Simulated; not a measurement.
A periodic model of amorphous Si24O51La2:

```xyz
77
Lattice="10.4889 -0.2035 0.3619 -0.2035 10.7054 -0.2628 0.3619 -0.2628 10.4122" Properties=species:S:1:pos:R:3 pbc="T T T"
Si     6.9453     3.7180     7.4703
Si     1.7147     9.0752     5.9085
Si    10.0932     3.2819     1.6386
Si     4.6937     3.1565     8.0003
Si     9.2914     5.4509     7.9397
Si     1.6099     6.0822     6.9569
Si     8.7510     8.7735     2.4197
Si     4.0607     8.6023     4.1098
Si     2.4838     7.7413     9.1806
Si     8.9871     0.0476     9.1309
Si     0.3407     2.7526     4.2121
Si     3.6939     0.3374     0.2521
Si     3.3759     8.2396     1.4299
Si     6.3437    10.4914     3.3720
Si     9.6809     8.0930     9.6620
Si     5.2731     9.1404     8.4230
Si     3.0520     3.7593     5.5024
Si     8.5721     4.6828     5.3107
Si     4.6137     3.0337     0.5711
Si     1.2467    10.4390     8.6195
Si     7.3350    10.3502     6.2799
Si     7.3514     1.7599     1.2460
Si     8.6068     5.8120     2.5118
Si     9.8819    10.2158     4.7082
O      8.5212     2.6677     1.8577
O      0.4086     2.8312     2.6114
O      1.6927    10.1972     7.1053
O      9.1332     7.2984     2.9628
O      6.0796     9.5450     7.0126
O      8.1685     4.3155     8.4311
O      3.2494     9.0280     5.4550
O      0.9108     8.6867     9.0779
O      9.8977     3.8018     5.1288
O      1.7959     2.9061     4.9246
O      7.9084     5.2516     3.9420
O      9.2879     6.5968     9.1363
O      7.2293     9.2217     2.7805
O      3.5903     9.7903     0.9904
O      0.7441     9.6284     4.7564
O      6.1121     2.3185     7.6907
O      2.5677     0.1401     9.9432
O      6.9838     0.3392     5.1458
O      5.5894     4.6327     7.9235
O      5.2142    -0.1452     9.5051
O      3.6427     8.5722     8.4035
O      3.5097     3.0298     6.9329
O      8.6732     9.5807     5.6512
O      9.7057     9.8914     3.1057
O      3.8880     1.6832     1.1452
O      0.3152     5.1628     7.3608
O      6.0725     7.9478     9.1340
O      9.8481     4.9001     2.0993
O      4.5533     4.4906     1.2400
O      2.8846     8.2284     2.9827
O      9.0215     8.6606     0.7906
O     10.5880     0.3869     9.2932
O      4.2350     2.9141     9.5052
O      8.7758     5.8901     6.4362
O      4.8327     9.9394     3.5505
O      6.6456     0.9596     2.5041
O      4.2765     3.9217     4.5014
O      2.5341     5.2825     5.9256
O      4.6628     7.2716     1.3477
O      7.3123     5.9053     1.5425
O     10.2009     1.1280     5.1285
O      2.3028     6.3367     8.4242
O      5.0225     7.3617     4.4011
O      1.2018     7.5780     6.3984
O      7.3732     3.7507     5.9227
O      6.2243     2.6795     0.4811
O      2.2238     7.7224     0.3479
O      8.8578     9.1021     8.7211
O      0.6114     3.0383    10.2999
O      8.2438     0.5582     7.7633
O      8.2432     0.4491    10.5020
La     6.2370     5.9654    10.1699
La     5.3332     5.4771     3.2791
```

The numbers are results of PBE, scalar-relativistic without spin-orbit coupling (plane waves to 420 eV, PAW), not measurements.

A CHGNet melt-quench gave the starting glass, which DFT then relaxed. O atoms were pushed apart under 1.9 Å during the dynamics, to hinder bonds among them. The hot cell started wider than the set density and was brought back towards it in steps. It is the lowest in DFT energy of 2 quenches. It is a model cell: composition and starting density were chosen by hand, and all elements were melted together. No dispersion term was used. Its density started from a set value of 2.51 and ended at 2.52 g/cm³. The simulated quench (nominally 320 K/ps over its main leg) is rapid and tends to freeze in more defects than a deposited or slowly cooled glass has. Values belong to this one cell and scatter from quench to quench. Volume and shape were free in the relaxation.

Cut-offs for bonds: Si-Si 2.60 Å, Si-O 2.00 Å, Si-La 3.20 Å, O-O 1.58 Å, O-La 3.00 Å, La-La 3.96 Å. Two cations that share two anions don't count as bonded, nor two that share one unless they lie closer than Si-Si 2.38 Å, Si-La 3.11 Å, La-La 3.85 Å.

Give the coordination numbers, mean bond lengths and angles.


```
Property                                                          Value
---------------------------------  ------------------------------------
Mean coordination of Si by anions                      4.00 (24 with 4)
Mean coordination of O             2.10 (1 with 1, 44 with 2, 6 with 3)
Mean coordination of La by anions             5.50 (1 with 5, 1 with 6)
Mean Si-O bond                     1.643 Å (spread 0.045 Å, 96 counted)
Mean O-La bond                     2.459 Å (spread 0.205 Å, 11 counted)
Bond angle at Si                               mean 109.4°, spread 6.1°
Bond angle at O                               mean 131.7°, spread 18.9°
Bond angle at La                              mean 101.2°, spread 26.7°
```

Which atoms depart from the most common coordination of their element?

O32 has 3 (Si15 1.78 Å, Si9 1.84 Å, Si20 1.84 Å); O35 has 3 (Si18 1.62 Å, Si23 1.69 Å, La77 2.67 Å); O43 has 3 (Si1 1.70 Å, Si4 1.73 Å, La76 2.69 Å); O53 has 3 (Si19 1.60 Å, La77 2.40 Å, La76 2.64 Å); O63 has 3 (Si13 1.61 Å, La76 2.26 Å, La77 2.72 Å); O64 has 3 (Si23 1.62 Å, La76 2.31 Å, La77 2.67 Å); O73 has 1 (Si3 1.54 Å). The two La atoms differ from each other, so neither coordination is the more common: La76 has 5 and La77 has 6 (O67 2.22 Å, O61 2.24 Å, O53 2.40 Å, O64 2.67 Å, O35 2.67 Å, O63 2.72 Å).

List the pairs of like atoms that count as bonded by the rules above.

There are none by these rules.
